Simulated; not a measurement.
## ZnInGaO4: O → Te

Take ZnInGaO4 (space group R3m, No. 160; a = 3.3150 Å, c = 25.7543 Å (hexagonal axes)) as the base. This is an ordered model with Ga and Zn in separate layers; in the real oxide they share one site at random, and the average space group is R-3m.

It is then changed as follows: Te takes the place of O on all its sites, then cell and atoms are relaxed.

All numbers come from PBEsol, scalar-relativistic without spin-orbit coupling, earlier PAW set. Γ-centred 13×13×13 mesh, Fermi–Dirac width 0.05 eV, for the changed cell.

```json
[
 {"quantity": "volume per atom", "base": "11.67 Å³", "changed": "30.55 Å³", "shift": "+18.88 Å³"},
 {"quantity": "lattice parameter a", "base": "3.315 Å", "changed": "4.254 Å", "shift": "+0.939 Å"},
 {"quantity": "c/a ratio", "base": "7.769", "changed": "9.620", "shift": "+1.851"},
 {"quantity": "space group", "base": "R3m (No. 160)", "changed": "R3m (No. 160)", "shift": "–"},
 {"quantity": "shortest interatomic distance", "base": "1.914 Å", "changed": "2.594 Å", "shift": "+0.680 Å"},
 {"quantity": "band gap", "base": "1.17 eV", "changed": "zero", "shift": "–"}
]
```

Final structure:

```
ZnInGaTe4
1.0
    2.12716     1.22812    13.64213
   -2.12716     1.22812    13.64213
    0.00000    -2.45623    13.64213
In Ga Zn Te
1 1 1 4
Cartesian
  0.00000   0.00000   0.07850
  0.00000   0.00000   9.41537
  0.00000   0.00000  31.63018
  0.00000   0.00000   5.18149
  0.00000   0.00000  35.55765
  0.00000   0.00000  12.01829
  0.00000   0.00000  28.89770
```

With Te present, leaving out spin-orbit coupling can change the band edges. No phonon test of stability was made. As relaxed here, ZnInGaTe4 is a hypothetical phase, not in the database extracts checked. The final runs are not spin-polarised. ZnInGaTe4 changed shape or symmetry markedly on relaxing and may have left the parent's structure type. A zero or small gap of ZnInGaTe4 can be the functional's error rather than a property of the material.
